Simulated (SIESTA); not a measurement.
Input and output of a self-consistent single point for NaMg6Si (Amm2, 8 atoms in the cell) (SIESTA).

Level of theory: SIESTA with LDA PW92, numerical atomic orbitals DZP, PseudoDojo LDA standard norm-conserving potentials (rewritten from UPF to PSML).

```
NaMg6Si
1.0
    5.01920     0.00000     0.00000
    0.00000     3.16927     5.55771
    0.00000    -3.16927     5.55771
Na Mg Si
1 6 1
Direct
  0.50000   0.66692   0.66692
  0.50000   0.66805   0.16499
  0.50000   0.16499   0.66805
  0.00000   0.83984   0.32912
  0.00000   0.32912   0.83984
  0.00000   0.33157   0.33157
  0.00000   0.83494   0.83494
  0.50000   0.16458   0.16458
```

Reference input (self-consistent single point, DFT, GGA PBEsol, numerical atomic orbitals DZP, PseudoDojo PBEsol standard norm-conserving potentials (rewritten from UPF to PSML)): XC.functional = GGA; XC.authors = PBEsol; potentials = PseudoDojo PBEsol standard; PAO.BasisSize = DZP; PAO.EnergyShift = 0.005 Ry; MeshCutoff = 400 Ry; kgrid.MonkhorstPack = 4 3 3; OccupationFunction = MP; OccupationMPOrder = 0; ElectronicTemperature = 136 meV; MaxSCFIterations = 150; SCF.Mixer.Method = Pulay. This run's input differs from it in these lines:

```diff
@@ -1,2 +1,2 @@
-# files in the folder: Na.psml Mg.psml Si.psml (PseudoDojo PBEsol standard)
+# files in the folder: Na.psml Mg.psml Si.psml (PseudoDojo LDA standard)
 SystemName  NaMg6Si
@@ -29,4 +29,4 @@
 
-XC.functional                GGA
-XC.authors                   PBEsol
+XC.functional                LDA
+XC.authors                   PW92
 PAO.BasisSize                DZP
```

Output, abridged:

```
        iscf     Eharris(eV)        E_KS(eV)     FreeEng(eV)     dDmax    Ef(eV) dHmax(eV)
   scf:    1   -11002.714164   -11028.525167   -11028.559913  2.032291 -3.965952  4.995324
   scf:    2   -11031.359647   -11030.315623   -11030.342532  0.351866 -3.847162  2.763186
   scf:    3   -11030.584999   -11030.502040   -11030.529619  0.159296 -3.820692  1.547057
   scf:    4   -11030.575901   -11030.546172   -11030.571969  0.052697 -3.881147  0.252112
   scf:    5   -11030.552533   -11030.550324   -11030.575861  0.026887 -3.885326  0.072766
   [... 3 lines left out ...]
   scf:    9   -11030.550384   -11030.550382   -11030.576115  0.000184 -3.885212  0.000575
   scf:   10   -11030.550379   -11030.550381   -11030.576115  0.000056 -3.885242  0.000124
   scf:   11   -11030.550381   -11030.550381   -11030.576115  0.000015 -3.885261  0.000043
   scf:   12   -11030.550381   -11030.550381   -11030.576115  0.000003 -3.885264  0.000023
SCF Convergence by DM+H criterion
max |DM_out - DM_in|         :     0.0000032491
max |H_out - H_in|      (eV) :     0.0000225579
SCF cycle converged after 12 iterations

Using DM_out to compute the final energy and forces

siesta: E_KS(eV) =           -11030.5504

siesta: E_KS - E_eggbox =    -11030.5504

siesta: Atomic forces (eV/Ang):
     1    0.000000   -0.000000   -0.002620
     2    0.000000    0.002084    0.010829
     3    0.000000   -0.002084    0.010829
     4   -0.000000    0.146587    0.125023
     5   -0.000000   -0.146587    0.125023
     6   -0.000000    0.000000   -0.210196
     7   -0.000000   -0.000000   -0.030290
     8    0.000000   -0.000000   -0.030674
   Tot    0.000000   -0.000000   -0.002077
   Max    0.210196
   Res    0.070866    sqrt( Sum f_i^2 / 3N )
   Max    0.210196    constrained

   [... lines left out ...]
siesta: FreeEng =    -11030.576115
   [... lines left out ...]
siesta:     0.007563    0.000000   -0.000000
siesta:     0.000000   -0.005209    0.000000
siesta:    -0.000000    0.000000   -0.007418

siesta: Cell volume =        176.815329 Ang**3

siesta: Pressure (static):
siesta:                Solid            Molecule  Units
siesta:           0.00001838         -0.00000392  Ry/Bohr**3
siesta:           0.00168786         -0.00035973  eV/Ang**3
siesta:           2.70425154         -0.57635683  kBar
```

The run converged in 12 iterations. Against the reference run the pressure goes from 1.66 to 0.27 GPa and the largest force goes from 0.182 to 0.210 eV/Å.

The starting cell comes from a database of computed structures (which also holds hypothetical and non-ambient phases and stackings), without a prior relaxation at this level. Values carry the incompleteness of an atom-centred basis.

Cost on one core of a shared machine: roughly 30 s.
